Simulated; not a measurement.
Consider ZrSe2 in the CdI2 type structure (space group P-3m1, No. 164; a = 3.660 Å, c = 5.841 Å; layered, stacked along the Cartesian z axis; relaxed with 0.1 eV smearing). Axes: x lies along a and z along c of the hexagonal cell.

Structures relaxed with PBEsol-D3(BJ) (plane waves to 420 eV, PAW, no SOC).

Base:

Simulated powder pattern, Mo Kα, λ = 0.71073 Å (kinematic, ideal powder, no thermal factors, no anomalous dispersion; the 10 strongest lines at most, above 2 %, up to 2θ = 40°):

| 2θ (°) | I/Imax (%) | hkl |
|---|---|---|
| 6.98 | 15 | (001) |
| 14.66 | 100 | (011) |
| 19.05 | 51 | (102) |
| 22.40 | 34 | (110) |
| 24.74 | 15 | (103) |
| 26.87 | 19 | (201) |
| 29.56 | 14 | (022) |
| 35.25 | 16 | (121) |
| 36.28 | 12 | (114) |
| 37.40 | 13 | (212) |

Perturbation: tensor shear ε_xz = +0.57 % (engineering shear γ = 0.0114), atoms relaxed at fixed cell.

After the change:

Simulated powder pattern, Mo Kα, λ = 0.71073 Å (kinematic, ideal powder, no thermal factors, no anomalous dispersion; the 10 strongest lines at most, above 2 %, up to 2θ = 40°):

```csv
2θ (°),I/Imax (%),hkl
6.98,44,(001)
14.60,98,(1 -1 1)
14.66,98,(011)
14.72,98,(1 0 -1)
18.95,51,(102)
19.05,50,(0 1 -2)
19.14,49,(-1 1 2)
22.40,100,(110)
26.87,18,(0 2 -1)
26.94,18,(-2 2 1)
```

The indices refer to the base's conventional cell; one index is shown for lines that coincide. The space group is now P-1 (No. 2).

The cells carry an imposed strain or load. Stability against distortions was not tested. All final runs are without spin polarisation.

The program is a first-principles code.
